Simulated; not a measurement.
**ZrC with two functionals, Li interstitial (started 1.84 Å from the nearest host atom)**

Take a 16-atom supercell of ZrC in the rock salt structure (space group Fm-3m, No. 225; a = 4.709 Å) at its relaxed geometry as the base.

(Cell as relaxed with PBE.)

Levels (PAW): PBE (420 eV, no spin-orbit coupling); r2SCAN (500 eV, spin-orbit coupling left out).

Each level relaxes its own structure.

One thing is altered: a neutral Li interstitial (started 1.84 Å from the nearest host atom), atoms relaxed at fixed cell, starting from a slightly rattled geometry.

| quantity | PBE | r2SCAN |
|---|---|---|
| largest displacement of a host atom from its site in the perfect cell | 0.13 Å | … |
| final site of the added atom | 4 C at 2.02 Å (tetrahedral) | … |
| pressure | 8.4 GPa | … |

### Question
Predict the r2SCAN column.

### Answer

- largest displacement of a host atom from its site in the perfect cell, r2SCAN: 0.13 Å
- final site of the added atom, r2SCAN: 4 C at 2.02 Å (tetrahedral)
- pressure, r2SCAN: 8.3 GPa

The two agree on the largest displacement of a host atom from its site in the perfect cell and final site of the added atom. Neither level is exact; r2SCAN is the comparison here, not a measurement.

In so small a cell the defect repeats every few ångströms: this is an ordered compound, not a dilute defect. All final runs are without spin polarisation.
